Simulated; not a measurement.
A periodic model of liquid or glassy (it is in mid-quench) Al$_{32}$O$_{48}$: The frame is taken from the quench, at a set temperature of 2175 K (mean kinetic temperature of the ramp that ends there 2191 K), run with the CHGNet potential and a short-range wall. O atoms were pushed apart under 1.9 Å during the dynamics, to hinder bonds among them. The volume is set by the preparation, not predicted. It is a model cell: composition and starting density were chosen by hand, and all elements were melted together. The stretch lasted under a few ps.

```
CELL_PARAMETERS angstrom
      9.61033     0.00000     0.00000
      0.00000     9.61033     0.00000
      0.00000     0.00000     9.61033
ATOMIC_POSITIONS crystal
  Al 0.52498 0.75642 0.52429
  Al 0.35985 0.03552 0.51781
  Al 0.75868 0.49973 0.66582
  Al 0.86905 0.89492 0.79324
  Al 0.32656 0.27614 0.30206
  Al 0.00798 0.37752 0.60462
  Al 0.26770 0.52878 0.53653
  Al 0.51696 0.44914 0.40531
  Al 0.67658 0.02462 0.39233
  Al 0.79884 0.42204 0.11446
  Al 0.51512 0.50045 0.83669
  Al 0.31479 0.33539 0.75884
  Al 0.03286 0.72797 0.02495
  Al 0.10036 0.12011 0.74729
  Al 0.71296 0.88542 0.06826
  Al 0.08059 0.24281 0.04326
  Al 0.27766 0.84671 0.71540
  Al 0.30097 0.57475 0.99885
  Al 0.06377 0.98161 0.19941
  Al 0.52433 0.80860 0.81457
  Al 0.55120 0.62254 0.18155
  Al 0.23900 0.76660 0.31506
  Al 0.90181 0.22961 0.36608
  Al 0.07227 0.03059 0.45982
  Al 0.62347 0.22794 0.58953
  Al 0.64602 0.19854 0.19194
  Al 0.28664 0.95799 0.99980
  Al 0.97994 0.55395 0.34595
  Al 0.80649 0.74186 0.51176
  Al 0.04820 0.67432 0.73640
  Al 0.81351 0.23832 0.87152
  Al 0.54490 0.10811 0.86142
  O  0.69976 0.03345 0.20440
  O  0.37572 0.84239 0.41159
  O  0.20858 0.67931 0.64689
  O  0.38421 0.50388 0.68769
  O  0.66123 0.40135 0.81860
  O  0.70432 0.91867 0.88145
  O  0.19909 0.30479 0.16380
  O  0.63743 0.68271 0.68163
  O  0.51895 0.30843 0.26092
  O  0.60316 0.77951 0.15448
  O  0.64772 0.17357 0.99361
  O  0.64235 0.50455 0.12925
  O  0.17713 0.39563 0.64321
  O  0.91800 0.83208 0.63410
  O  0.93486 0.86275 0.12114
  O  0.77525 0.30042 0.26283
  O  0.41636 0.15872 0.70270
  O  0.98288 0.38878 0.39483
  O  0.53470 0.12174 0.44042
  O  0.90875 0.32368 0.00517
  O  0.16430 0.62198 0.91761
  O  0.46226 0.65662 0.91251
  O  0.13926 0.07113 0.06620
  O  0.86018 0.32658 0.71046
  O  0.65275 0.10313 0.70361
  O  0.93788 0.55037 0.17802
  O  0.32825 0.42850 0.39365
  O  0.15453 0.60885 0.39972
  O  0.97102 0.09824 0.30215
  O  0.37073 0.62356 0.16954
  O  0.18877 0.81424 0.14172
  O  0.69395 0.87777 0.48074
  O  0.25176 0.13454 0.40847
  O  0.43796 0.98077 0.93364
  O  0.82138 0.60251 0.41849
  O  0.93117 0.75636 0.89549
  O  0.94359 0.55079 0.65898
  O  0.45603 0.89625 0.65980
  O  0.77966 0.13168 0.45822
  O  0.63043 0.38264 0.53431
  O  0.03536 0.20134 0.56291
  O  0.57897 0.62196 0.39299
  O  0.92551 0.05769 0.80934
  O  0.18353 0.22783 0.85628
  O  0.10014 0.89922 0.35924
  O  0.20005 0.91391 0.86463
  O  0.36193 0.42468 0.92811
  O  0.19534 0.98852 0.62268
```

These are PBE, scalar-relativistic without spin-orbit coupling (plane waves to 420 eV, PAW) values and carry that method's errors. Sampling: the zone centre alone; Fermi-Dirac width 0.1 eV; no spin polarisation.

Problem. What static pressure (without the ions' kinetic part) does the frame have on this sampling and cutoff?

Solution. 7.11 GPa

Problem. What forces act on the atoms?

Solution. 
```
atom     Fx     Fy     Fz
----  -----  -----  -----
Al1    1.12   1.24  -2.61
Al2    1.96   1.24  -0.39
Al3   -0.98  -2.66   0.60
Al4   -1.87  -0.06   0.87
Al5   -1.95  -1.05  -1.96
Al6   -1.55  -1.48  -1.60
Al7   -2.20  -0.62   1.00
Al8    0.91  -1.33  -1.22
Al9   -2.09  -2.73  -2.59
Al10   1.82   2.51   3.39
Al11  -1.99  -0.15  -0.37
Al12  -1.44  -0.71   0.37
Al13   2.30  -0.38   5.51
Al14  -1.90  -2.09  -2.82
Al15   2.35   1.14   2.52
Al16   2.99   1.29  -0.37
Al17  -2.52   0.00  -1.64
Al18   4.12  -0.30   4.00
Al19  -2.23  -3.18  -0.82
Al20   3.73   0.18   1.85
Al21  -4.71   4.23   3.37
Al22  -0.66  -1.52  -0.17
Al23  -2.31   4.65   3.63
Al24   0.76   5.62   3.02
Al25   0.19  -6.32  -1.08
Al26  -1.26   1.64  -1.69
Al27  -4.51   0.23   5.41
Al28   1.24   0.87   0.16
Al29   0.42   3.17   1.82
Al30  -0.53   0.22   1.60
Al31  -1.85  -0.98  -3.04
Al32   0.62   0.09  -3.75
O33   -0.37  -2.72   0.34
O34    1.21   0.11   2.00
O35    0.35   3.24   1.03
O36    3.69  -0.52  -0.84
O37    0.11   1.52   0.03
O38   -2.22  -2.40   0.74
O39    0.48   0.60   0.50
O40    0.14  -0.43  -0.70
O41   -3.11   0.08   0.41
O42    1.45   3.41  -1.47
O43    1.28   1.95   0.20
O44    4.52  -5.70  -3.95
O45    1.14   1.03  -0.09
O46    1.08  -1.59  -1.05
O47   -1.82   0.50  -0.24
O48    0.16   1.75  -3.53
O49   -1.59   3.36   0.78
O50    0.72  -1.85   3.46
O51   -3.55  -0.95   1.75
O52    1.10  -1.61  -0.64
O53   -5.80   2.14  -1.51
O54    0.68   3.55  -1.25
O55    1.15  -0.80  -0.50
O56    0.15   0.20  -0.17
O57    1.60  -0.52   4.27
O58   -0.33   0.47  -4.50
O59    2.61   0.90   2.33
O60   -0.38   1.94  -0.75
O61    3.88  -3.95  -2.66
O62   -1.51  -0.58  -0.19
O63    0.88   1.23  -2.17
O64   -1.94  -3.73   0.74
O65    0.61   0.02  -1.06
O66    4.05  -0.80  -0.58
O67    0.85  -0.55   0.39
O68   -1.23  -1.13  -5.88
O69   -0.92   0.74   0.05
O70   -0.71  -2.99   0.91
O71    3.39   4.43   3.75
O72    0.59   5.89  -0.51
O73    0.55  -4.67   0.88
O74   -2.99   0.02   0.42
O75    2.23   4.02   1.16
O76   -0.72   1.03   1.49
O77    1.45  -4.32  -0.40
O78   -2.21  -2.52  -3.75
O79    1.75  -2.73  -1.39
O80   -0.45   0.16  -0.86
```
(forces in eV/Å)
